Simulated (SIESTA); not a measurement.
**Refining one setting for AlFe (Pm-3m, 2 atoms in the cell)**

```
AlFe
1.0
    2.87795     0.00000     0.00000
    0.00000     2.87795     0.00000
    0.00000     0.00000     2.87795
Al Fe
1 1
Cartesian
  0.00000   0.00000   0.00000
  1.43897   1.43897   1.43897
```
Moments meant for the start (each program seeds them in its own way; μB, in the order of the atoms Al Fe): 0.0 4.0.

Computed with GGA PBEsol, numerical atomic orbitals DZP, PseudoDojo PBEsol standard norm-conserving potentials (rewritten from UPF to PSML) run with SIESTA 5.4.2.

The starting cell comes from a database of computed structures (which also holds hypothetical and non-ambient phases and stackings), without a prior relaxation at this level. Its lattice was rescaled by a random factor within 2.5 % of one. The moments shrank to a small part of their start, a low-spin state that need not be the lowest. Values carry the incompleteness of an atom-centred basis. In the base run, with a pressure of about -6 GPa the cell is away from its equilibrium volume at this level.

Held fixed: XC.functional = GGA; XC.authors = PBEsol; potentials = PseudoDojo PBEsol standard; PAO.BasisSize = DZP; PAO.EnergyShift = 0.01 Ry; MeshCutoff = 400 Ry; OccupationFunction = FD; ElectronicTemperature = 50 meV; Spin = polarized; DM.InitSpin = [1 +0.00, 2 +4.00]; MaxSCFIterations = 150; SCF.Mixer.Method = Pulay; SCF.Mixer.Weight = 0.1; SCF.Mixer.History = 6; SCF.DM.Tolerance = 1.0E-04.

ΔF is the free energy per atom less that of the last row (15 15 15).

The net moment itself changes with the k-mesh, most strongly on the coarse meshes, so the steps in energy and pressure between rows include this change in magnetism.

```
kgrid.MonkhorstPack  ΔF (meV/atom)  pressure (GPa)  size of the net moment (μB/atom)  k-points  iterations
-------------------  -------------  --------------  --------------------------------  --------  ----------
1 1 1                        690.1          -28.40                              0.50         1          12
2 2 2                         -9.4           10.79                              1.12         8          10
3 3 3                         74.5           -5.62                              0.17        14          50
4 4 4                        -25.0           -8.88                              0.11        44          64
5 5 5                         11.6           -5.52                              0.44        63          42
6 6 6                         -2.6           -6.39                              0.37       132          21
8 8 8                          3.1           -6.37                              0.38       296          28
9 9 9                         0.44           -6.64                              0.33       365          28
11 11 11                      1.71           -6.53                              0.36       666          20
13 13 13                      0.06           -6.50                              0.37      1099          28
15 15 15                      0.00           -6.41                              0.38      1688          21
```
